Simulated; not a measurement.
# Cs2AgBiBr6, pressure series

Start from Cs$_{2}$AgBiBr$_{6}$ (space group Fm-3m, No. 225; a = 10.9963 Å).

Cell and atoms are relaxed at each pressure.

Method: LDA, no spin-orbit coupling.

```
pressure (GPa)  band gap (eV)
--------------  -------------
-2                       1.06
-1                       0.99
0                        0.94
0.3                      0.92
0.7                      0.91
1.5                         ?
3                        0.81
5                        0.74
7.5                      0.65
```

**Question.** Fit E_g = E₀ + αP + βP² to the rows shown and predict the withheld row.

**Answer.** Least squares on the printed values gives E₀ = 0.94 eV, α = -50.3 meV/GPa, β = 1.6 meV/GPa² (largest residual 0.01 eV); this predicts 0.87 eV, and the run gives 0.87 eV, in agreement.

Spin-orbit coupling, missing from the scalar runs, can matter with Bi. Load acts through the strain it causes; cell and atoms are relaxed under it. No phonon test of stability was made. Competing high-pressure phases were not computed.
